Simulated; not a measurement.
Worked example: self-consistent single point of GeO₂ (P3_121, 9 atoms in the cell) in the unnamed code.

Method of the run: HSE06, PAW files made with PBE (plane waves; the unnamed code).

```
CELL_PARAMETERS angstrom
      4.95453     0.00000     0.00000
     -2.47727     4.29075     0.00000
      0.00000     0.00000     5.63791
ATOMIC_POSITIONS crystal
  Ge 0.55065 0.55065 0.00000
  Ge 0.44935 0.00000 0.33333
  Ge 0.00000 0.44935 0.66667
  O  0.30465 0.39560 0.75600
  O  0.60440 0.90905 0.08933
  O  0.09095 0.69535 0.42267
  O  0.39560 0.30465 0.24400
  O  0.90905 0.60440 0.91067
  O  0.69535 0.09095 0.57733
```

Reference input (self-consistent single point, DFT, HSE06, plane waves, PAW files made with PBE): basis.ecutwfc = 30.9 Ry; kpoints.mp_grid.grid = 4 4 3; hamiltonian.xc = hse06; hamiltonian.pseudopotentials = {kind: paw} (the program's default PAW files); scf.occupations.method = fermi_dirac; scf.occupations.width = 0.0007 Ry. This run's input differs from it in these lines:

Unnamed-code input:
```diff
@@ -16,3 +16,3 @@
 basis:
-  ecutwfc: 30.9 Ry
+  ecutwfc: 24.6 Ry
 kpoints:
```

Output, abridged:

```
   [... inner SCF lines left out ...]
SCF 1 stopped early in 5 iterations: F = -16288.075599 eV  dr2 = 5.11e-4
Functional: x = pbe(κ = 0.804, μ = 0.2195149727645171) + 0.25 (exact − pbe) at short range (hse, ω = 0.20786987370883472 Å⁻¹), c = pbe(β = 0.06672455060314922); HSE06 as pw.x's `hse` composes it (authors' and Libxc's form: `xc: wpbeh`)
Exchange kernel: α = 0.2500, screened, ω = 0.2079 Å⁻¹, Wigner–Seitz truncation, v(0) = 1042.6422 eV·Å³, q-mesh 4×4×3, nearest image of the exchange supercell L = 16.91 Å, pair-density grid 24×24×27, without the augmentation charges, whose exchange [...]
SCF 2 stopped early in 5 iterations: F = -16290.094972 eV  dr2 = 7.26e-6
hybrid outer 1: dexx = +3.598e-2 eV, tail = 3.76e-4 eV
Exchange kernel: α = 0.2500, screened, ω = 0.2079 Å⁻¹, Wigner–Seitz truncation, v(0) = 1042.6422 eV·Å³, q-mesh 4×4×3, nearest image of the exchange supercell L = 16.91 Å, pair-density grid 24×24×27, without the augmentation charges, whose exchange [...]
SCF 3 converged in 5 iterations: F = -16290.095670 eV  dr2 = 2.05e-10
hybrid outer 2: dexx = +1.896e-6 eV, tail = 7.11e-8 eV, Δε = 4.66e-3 eV (about 1.28e-4 eV left of the loop's levels), ΔF = 4.24e-3 eV/Å (tail 7.27e-4)
hybrid SCF converged: 2 outer / 10 inner (+5 warm-up), last move |dexx| = 1.90e-6 eV, tail = 7.11e-8 eV
Stability not checked (fock_operator)
Free energy (F): -16290.095670 eV
Frozen-core exchange: fock
Internal energy: -16290.095670 eV  (E = F + TS)
E sigma→0 (E₀):  -16290.095670 eV
Fermi energy:    5.367532 eV
--- Forces (eV/Å), atoms counted from 1 ---
  atom   1  Ge    -0.01642159    -0.02844302    -0.00000000
  atom   2  Ge     0.03284317    -0.00000000     0.00000000
  atom   3  Ge    -0.01642158     0.02844302     0.00000000
  atom   4  O      0.11568900    -0.10277157    -0.08386059
   [... lines left out ...]
  atom   9  O      0.03115827    -0.15157540     0.08386059
--- Stress (GPa, compression-positive) ---
        4.056436      -0.000000       0.000000
       -0.000000       4.056436      -0.000000
        0.000000      -0.000000       4.236484
  P = ⅓ Tr σ = 4.1165 GPa (41.165 kbar)
  The stress holds the Pulay correction. Without it, at fixed plane waves, as pw.x and ABINIT print it: P = -3.7515 GPa
```

The run converged, with 15 iterations in all over 3 SCF loops. Against the reference run the free energy goes up by 75.9 meV/atom, the pressure goes from 2.62 to 4.12 GPa, the largest force goes from 0.043 to 0.176 eV/Å and the gap on the mesh goes from 5.602 to 5.583 eV.

The starting cell comes from a database of computed structures (which also holds hypothetical and non-ambient phases and stackings), without a prior relaxation at this level. Its lattice was rescaled by a random factor within 2.5 % of one. The unnamed code's pressure includes its estimate of the finite-basis (Pulay) stress. Without the estimate this run gives -3.75 GPa. The cutoff lies below the one recommended for these files.

Cost on one core of a shared machine: roughly 80 s.
